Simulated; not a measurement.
zinc blende GaSb, (111) cell, strained to InP (held in plane at the lattice of InP): strain -4.09 and -4.09 % in plane, +1.91 % along the normal after relaxing.

```
CELL_PARAMETERS angstrom
      4.21436     0.00000     0.00000
     -2.10718     3.64974     0.00000
      0.00000     0.00000    10.96879
ATOMIC_POSITIONS crystal
  Ga 0.00000 0.00000 0.00296
  Sb 0.00000 0.00000 0.24704
  Ga 0.33333 0.66667 0.33629
  Sb 0.33333 0.66667 0.58038
  Ga 0.66667 0.33333 0.66962
  Sb 0.66667 0.33333 0.91371
```

Methods: PBE (plane waves to 420 eV, PAW); r2SCAN (plane waves to 500 eV, PAW); PBE with spin-orbit coupling (plane waves to 420 eV, PAW); HSE06 (plane waves to 420 eV, PAW); HSE06 with spin-orbit coupling (plane waves to 420 eV, PAW). Geometries and values that name no level are of the first. Values not marked SOC have no spin–orbit coupling. Its k-point mesh 9×9×3, Fermi–Dirac width 0.01 eV. HSE06 ran on meshes of its own (6×6×2); its edges and gaps are taken over the mesh and over extra points off it, mostly where PBE has its edges.

All levels ran on one geometry.

```tsv
level	mesh	gap (eV)	valence edge over the mean potential (eV)	conduction edge (eV)
PBE	9×9×3	under 0.05	–	–
r2SCAN	9×9×3	0.27	2.76	3.03
HSE06	6×6×2	(withheld)	(withheld)	(withheld)
PBE+SOC	9×9×3	closed, bands overlapping by 0.2	–	–
HSE06+SOC	6×6×2	(withheld)	(withheld)	(withheld)
```

Complete the blanks.


- HSE06, gap (eV): 0.62
- HSE06, valence edge over the mean potential (eV): 2.61
- HSE06, conduction edge (eV): 3.22
- HSE06+SOC, gap (eV): 0.37
- HSE06+SOC, valence edge over the mean potential (eV): 2.86
- HSE06+SOC, conduction edge (eV): 3.23
